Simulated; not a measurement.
rock salt CaS, (001) cell, strained to MgSe (held in plane at the lattice of MgSe): strain -3.57 and -3.57 % in plane, +1.46 % along the normal after relaxing.

```yaml
crystal:
  lattice:
    - [3.89453, 0.00000, 0.00000]
    - [0.00000, 3.89453, 0.00000]
    - [0.00000, 0.00000, 5.79493]
  atoms:
    - { symbol: Ca, position: [0.00000, 0.00000, 0.00000] }
    - { symbol: S, position: [0.50000, 0.50000, 0.00000] }
    - { symbol: Ca, position: [0.50000, 0.50000, 0.50000] }
    - { symbol: S, position: [0.00000, 0.00000, 0.50000] }
```

Methods: PBE (plane waves to 420 eV, PAW); HSE06 (plane waves to 420 eV, PAW). Geometries and values that name no level are of the first. Scalar-relativistic, without spin–orbit coupling; PBE gaps are too small against experiment. Its k-point mesh 8×8×5, Fermi–Dirac width 0.01 eV. HSE06 ran on meshes of its own (5×5×4); its edges and gaps are taken over the mesh and over extra points off it, mostly where PBE has its edges.

All levels ran on one geometry.

| level | mesh | gap (eV) | valence edge over the mean potential (eV) | conduction edge (eV) |
|---|---|---|---|---|
| PBE | 8×8×5 | 2.22 | 3.11 | 5.33 |
| HSE06 | 5×5×4 | 3.27 | 2.47 | 5.73 |
